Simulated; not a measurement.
Surface energy of faces of beta Ga2O3 in PBE and in r2SCAN, in the program (plane waves, PAW). Symmetric slabs relaxed with PBE from ideal cuts in 1x1 cells (the lowest computed cut and spin start of each face; real faces may reconstruct in larger cells); r2SCAN values are single points on them, with the bulk at the same level. No spin-orbit coupling, no U.

| face | PBE (J/m²) | r2SCAN (J/m²) |
|---|---|---|
| (001) | 1.63 | 2.00 |
| (100) | 0.47 | 0.72 |
| (101) (4 Ga–O bonds formed; 2 Ga–O bonds broke; O ended outermost) | 1.59 | 1.91 |
| (110) (2 Ga–O bonds formed; 6 Ga–O bonds broke; O ended outermost) | 1.33 | 1.65 |
| (111) | 1.21 | ? |

Q: Fit a straight line y = a·x + b by least squares to the 4 complete rows (x: PBE (J/m²); y: r2SCAN (J/m²)).

A: the means are x̄ = 1.2550 and ȳ = 1.5700; Σ(x − x̄)² = 0.87470 and Σ(x − x̄)(y − ȳ) = 0.94840, so a = 1.084 and b = ȳ − a·x̄ = 0.209. The largest residual is 0.023.

Q: What does the line predict for the withheld row, (111), and what did the calculation give?

A: the line gives 1.52; the calculation gave 1.57, a miss of 0.05, larger than any residual of the fitted rows.

The program is a first-principles code.
